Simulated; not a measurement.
We look at the strain energy of Ti2O3, cell A over cell B. The value is E(A) − E(B), in meV per atom.

A: Ti2O3 (corundum, R-3c), 30 atoms in the cell, strained: lattice held at the given values; metallic (partly filled levels) with PBE; spin state with PBE: run without spin, k-point mesh 7×7×2 on the run's own vectors.
```yaml
crystal:
  lattice:
    - [5.10542, 0.00000, 0.00000]
    - [-2.55271, 4.42142, 0.00000]
    - [0.00000, 0.00000, 13.78463]
  atoms:
    - { symbol: Ti, position: [0.66667, 0.33333, 0.17909] }
    - { symbol: Ti, position: [0.66667, 0.33333, 0.48758] }
    - { symbol: Ti, position: [0.33333, 0.66667, 0.32091] }
    - { symbol: Ti, position: [0.00000, 0.00000, 0.34576] }
    - { symbol: O, position: [0.64630, 0.66667, 0.41667] }
    - { symbol: O, position: [0.68703, 0.00000, 0.25000] }
    - { symbol: O, position: [0.33333, 0.97964, 0.41667] }
    - { symbol: O, position: [0.00000, 0.68703, 0.25000] }
    - { symbol: O, position: [0.02036, 0.35370, 0.41667] }
    - { symbol: O, position: [0.31297, 0.31297, 0.25000] }
    - { symbol: Ti, position: [0.33333, 0.66667, 0.51242] }
    - { symbol: Ti, position: [0.33333, 0.66667, 0.82091] }
    - { symbol: Ti, position: [0.00000, 0.00000, 0.65424] }
    - { symbol: Ti, position: [0.66667, 0.33333, 0.67909] }
    - { symbol: O, position: [0.31297, 0.00000, 0.75000] }
    - { symbol: O, position: [0.35370, 0.33333, 0.58333] }
    - { symbol: O, position: [0.00000, 0.31297, 0.75000] }
    - { symbol: O, position: [0.66667, 0.02036, 0.58333] }
    - { symbol: O, position: [0.68703, 0.68703, 0.75000] }
    - { symbol: O, position: [0.97964, 0.64630, 0.58333] }
    - { symbol: Ti, position: [0.00000, 0.00000, 0.84576] }
    - { symbol: Ti, position: [0.00000, 0.00000, 0.15424] }
    - { symbol: Ti, position: [0.66667, 0.33333, 0.98758] }
    - { symbol: Ti, position: [0.33333, 0.66667, 0.01242] }
    - { symbol: O, position: [0.97964, 0.33333, 0.08333] }
    - { symbol: O, position: [0.02036, 0.66667, 0.91667] }
    - { symbol: O, position: [0.66667, 0.64630, 0.08333] }
    - { symbol: O, position: [0.33333, 0.35370, 0.91667] }
    - { symbol: O, position: [0.35370, 0.02036, 0.08333] }
    - { symbol: O, position: [0.64630, 0.97964, 0.91667] }
```

B: Ti2O3 (corundum, R-3c), 30 atoms in the cell, strained: lattice held at the given values; metallic (partly filled levels) with PBE; spin state with PBE: run without spin, k-point mesh 7×7×2 on the run's own vectors.
```yaml
crystal:
  lattice:
    - [5.14381, 0.00000, 0.00000]
    - [-2.57190, 4.45467, 0.00000]
    - [0.00000, 0.00000, 13.57965]
  atoms:
    - { symbol: Ti, position: [0.66667, 0.33333, 0.17950] }
    - { symbol: Ti, position: [0.66667, 0.33333, 0.48717] }
    - { symbol: Ti, position: [0.33333, 0.66667, 0.32050] }
    - { symbol: Ti, position: [0.00000, 0.00000, 0.34616] }
    - { symbol: O, position: [0.64626, 0.66667, 0.41667] }
    - { symbol: O, position: [0.68707, 0.00000, 0.25000] }
    - { symbol: O, position: [0.33333, 0.97960, 0.41667] }
    - { symbol: O, position: [0.00000, 0.68707, 0.25000] }
    - { symbol: O, position: [0.02040, 0.35374, 0.41667] }
    - { symbol: O, position: [0.31293, 0.31293, 0.25000] }
    - { symbol: Ti, position: [0.33333, 0.66667, 0.51283] }
    - { symbol: Ti, position: [0.33333, 0.66667, 0.82050] }
    - { symbol: Ti, position: [0.00000, 0.00000, 0.65384] }
    - { symbol: Ti, position: [0.66667, 0.33333, 0.67950] }
    - { symbol: O, position: [0.31293, 0.00000, 0.75000] }
    - { symbol: O, position: [0.35374, 0.33333, 0.58333] }
    - { symbol: O, position: [0.00000, 0.31293, 0.75000] }
    - { symbol: O, position: [0.66667, 0.02040, 0.58333] }
    - { symbol: O, position: [0.68707, 0.68707, 0.75000] }
    - { symbol: O, position: [0.97960, 0.64626, 0.58333] }
    - { symbol: Ti, position: [0.00000, 0.00000, 0.84616] }
    - { symbol: Ti, position: [0.00000, 0.00000, 0.15384] }
    - { symbol: Ti, position: [0.66667, 0.33333, 0.98717] }
    - { symbol: Ti, position: [0.33333, 0.66667, 0.01283] }
    - { symbol: O, position: [0.97960, 0.33333, 0.08333] }
    - { symbol: O, position: [0.02040, 0.66667, 0.91667] }
    - { symbol: O, position: [0.66667, 0.64626, 0.08333] }
    - { symbol: O, position: [0.33333, 0.35374, 0.91667] }
    - { symbol: O, position: [0.35374, 0.02040, 0.08333] }
    - { symbol: O, position: [0.64626, 0.97960, 0.91667] }
```

All numbers come from an electronic-structure code, plane waves with PAW, its PAW set soft_1, cutoff 420 eV, 500 eV for r2SCAN. The structures are at rest with PBE, within the held lattices; other levels are single points on them. HSE06 runs on coarser k-point meshes that differ between the cells, 4×4×1 for A and 4×4×2 for B, each mended by the PBE difference between the fine and the coarse mesh. This does not remove the mesh error of the exact exchange, so the small HSE06 difference is rough. Neutral cells; Fermi-Dirac smearing of at most 0.05 eV in the solids, energies taken to zero width. The lattices are those relaxed with PBE or held as stated, so at other levels the solids can be strained, which adds to the spread. Larger cells are relaxed from a start prepared with the learned potential CHGNet till forces fall under 0.03 eV/Å, which some starts already meet. A dispersion term (D3(BJ), or D4 for r2SCAN) was computed beside these levels and is taken off wherever the name lacks it. Space groups of crystals are read within 0.01 Å. Static lattices, no vibrational contributions. No structure search was made; lower ones may exist. The state moves with the level: B is free of partly filled levels with HSE06 but metallic or partly filled with PBE.

Problem. Estimate the value that HSE06 returns for this input.

Solution. About 6 meV/atom for A less B, so Ti2O3 (corundum, R-3c) (B) lies lower with HSE06 on these meshes.

Problem. How does the value move with the functional?

Solution. 
```tsv
Method	value (meV/atom)	less HSE06
PBE	-4	-10
r2SCAN	-2	-8
```

The levels shown span 10 meV/atom, from PBE (-4) to HSE06 (6).
